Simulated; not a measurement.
BeTe, response to strain

Consider BeTe in the zinc blende structure (space group F-43m, No. 216).

```
CELL_PARAMETERS angstrom
      0.00000     2.83183     2.83183
      2.83183     0.00000     2.83183
      2.83183     2.83183     0.00000
ATOMIC_POSITIONS crystal
  Te 0.75000 0.75000 0.75000
  Be 0.00000 0.00000 0.00000
```

Cartesian axes are those of the cell as printed.

Strains are applied to the cell and any free atomic positions relax; under biaxial strain the out-of-plane vector relaxes too.

Levels (PAW): PBE (420 eV, spin-orbit coupling left out); r2SCAN (500 eV, no SOC).

The base cell above is that of PBE; each level relaxes its own structures.

```tsv
case	smallest direct gap, PBE	smallest direct gap, r2SCAN
biaxial strain −3.68 %, plane normal [001], relaxed out of plane	3.45 eV	3.84 eV
biaxial strain +2.12 %, plane normal [111], relaxed out of plane	3.22 eV	3.80 eV
isotropic strain +4.67 %	2.78 eV	3.39 eV
uniaxial strain ε_xx = +1.09 %	3.60 eV	(withheld)
uniaxial strain ε_yy = +3.13 %	3.42 eV	(withheld)
```

**Question.** Complete the table.

**Answer.** 
- uniaxial strain ε_xx = +1.09 %, smallest direct gap, r2SCAN: 4.02 eV
- uniaxial strain ε_yy = +3.13 %, smallest direct gap, r2SCAN: 4.00 eV

PBE lies below r2SCAN in every row, by 0.39 eV to 0.61 eV. They disagree on the order of uniaxial strain ε_yy = +3.13 % and biaxial strain −3.68 %, plane normal [001], relaxed out of plane.

Spin-orbit coupling, missing from the scalar runs, can matter with Te. No phonon test of stability was made.
